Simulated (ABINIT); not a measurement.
Input and output of a self-consistent single point for CaAl₂H₄Pb₂O₄F₆ (P-1, 19 atoms in the cell) (ABINIT).

Level of theory: PBEsol, norm-conserving pseudopotentials (PseudoDojo nc-sr-04 PBEsol standard) (plane waves; ABINIT).

The change in words: lattice scaled by 1.015; ecut: 42 Ha → 25 Ha. Reference geometry:
```
CELL_PARAMETERS angstrom
      5.13836     0.00000     0.00000
     -1.05553     7.66301     0.00000
     -0.88480    -3.88206     6.89404
ATOMIC_POSITIONS crystal
  Ca 0.00000 0.50000 0.00000
  Al 0.52204 0.79893 0.35619
  Al 0.47796 0.20107 0.64381
  H  0.13404 0.86475 0.54115
  H  0.86596 0.13525 0.45885
  H  0.12049 0.86656 0.24986
  H  0.87951 0.13344 0.75014
  Pb 0.29965 0.10817 0.12099
  Pb 0.70035 0.89183 0.87901
  O  0.31782 0.92503 0.54742
  O  0.68218 0.07497 0.45258
  O  0.25817 0.82501 0.17193
  O  0.74183 0.17499 0.82807
  F  0.72703 0.70611 0.17283
  F  0.27297 0.29389 0.82717
  F  0.76278 0.77457 0.52814
  F  0.23722 0.22543 0.47186
  F  0.30912 0.54750 0.25957
  F  0.69088 0.45250 0.74043
```

Reference input (self-consistent single point, DFT, PBEsol, plane waves, norm-conserving pseudopotentials (PseudoDojo nc-sr-04 PBEsol standard)): pseudos = [Ca.upf, Al.upf, H.upf, Pb.upf, O.upf, F.upf]; ecut = 42 Ha; occopt = 7; tsmear = 0.00183747 Ha; ngkpt = 3 2 2; nshiftk = 1; shiftk = 0.5 0.5 0.5; potentials = PseudoDojo nc-sr-04 PBEsol standard; nband = 71; kptopt = 1; nstep = 100; tolvrs = 1e-10. This run's input differs from it in these lines:

```diff
@@ -3,7 +3,7 @@
 pseudos "Ca.upf, Al.upf, H.upf, Pb.upf, O.upf, F.upf"
-acell 5.1383600000 7.7353702579 7.9612193883 Angstrom
+acell 5.2154350000 7.8514005854 8.0806381066 Angstrom
 rprim
-         1.0000000000    0.0000000000   -0.0000000000
-        -0.1364556530    0.9906461804   -0.0000000000
-        -0.1111393817   -0.4876210302    0.8659525211
+         1.0000000000   -0.0000000000   -0.0000000000
+        -0.1364556538    0.9906461803   -0.0000000000
+        -0.1111393665   -0.4876210205    0.8659525285
 natom 19
@@ -32,3 +32,3 @@
          0.6908800000    0.4525000000    0.7404300000
-ecut 42
+ecut 25
 occopt 7
```

Output, abridged:

```
--- !BeginCycle
solver: {iscf: 7, nstep: 100, nline: 4, wfoptalg: 0, }
tolerances: {tolvrs: 1.00E-10, }
...

     iter   Etot(hartree)      deltaE(h)  residm     vres2
 ETOT  1  -396.89118255669    -3.969E+02 2.524E-01 2.450E+03
 ETOT  2  -398.64122183404    -1.750E+00 1.357E-02 6.632E+02
 ETOT  3  -398.76999253308    -1.288E-01 1.062E-02 2.591E+02
 ETOT  4  -398.79623197729    -2.624E-02 5.260E-03 5.712E+01
 ETOT  5  -398.79905212901    -2.820E-03 6.017E-03 1.565E+01
   [... 14 lines left out ...]
 ETOT 20  -398.79993373722     8.527E-13 8.603E-04 4.417E-09
 ETOT 21  -398.79993373722     2.842E-13 3.418E-04 5.718E-10
 ETOT 22  -398.79993373721     7.333E-12 6.530E-04 2.202E-10
 ETOT 23  -398.79993373722    -1.182E-11 2.212E-04 3.963E-11
 At SCF step   23       vres2   =  3.96E-11 < tolvrs=  1.00E-10 =>converged.

 Cartesian components of stress tensor (hartree/bohr^3)
  sigma(1 1)=  1.14356099E-03  sigma(3 2)=  6.20796719E-06
  sigma(2 2)=  1.13808495E-03  sigma(3 1)=  1.73660433E-06
  sigma(3 3)=  1.14515785E-03  sigma(2 1)= -1.06417424E-06

 ----iterations are completed or convergence reached----

 reduced coordinates (array xred) for   19 atoms
       0.000000000000      0.500000000000      0.000000000000
       0.522040000000      0.798930000000      0.356190000000
       0.477960000000      0.201070000000      0.643810000000
   [... 16 lines left out ...]
 cartesian forces (eV/Angstrom) at end:
    1     -0.00000000000000    -0.00000000000000    -0.00000000000000
    2      0.06267665302284    -0.03881746104215     0.05937970779485
   [... lines left out ...]
 Fermi (or HOMO) energy (hartree) =   0.08374   Average Vxc (hartree)=  -0.31663
   [... lines left out ...]
total_energy        : -3.98799933737220E+02
total_energy_eV     : -1.08518980802661E+04
band_energy         : -3.90247936193715E+01
...

-Cartesian components of stress tensor (GPa)         [Pressure= -3.3607E+01 GPa]
- sigma(1 1)=  3.36447202E+01  sigma(3 2)=  1.82644670E-01
- sigma(2 2)=  3.34836095E+01  sigma(3 1)=  5.10926549E-02
- sigma(3 3)=  3.36917014E+01  sigma(2 1)= -3.13090818E-02

 Calculation completed.
```

The run converged in 23 iterations. Against the reference run the free energy rises by 519 meV/atom, the pressure goes from -2.80 to -33.61 GPa, the largest force goes from 0.362 to 0.727 eV/Å and the gap on the mesh goes from 0.198 to 0.169 eV.

The starting cell comes from a database of computed structures (which also holds hypothetical and non-ambient phases and stackings), without a prior relaxation at this level. For this run, on top of that: lattice scaled by 1.015. A cutoff of 25 Ha is too low for these potentials: most of the rise in energy and of the negative pressure comes from the incomplete basis, not from the stretched lattice. Spin-orbit coupling is off. The shifted mesh does not hold Γ, so a gap read on it misses any band edge there.

Cost on one core of a shared machine: roughly 10 min.
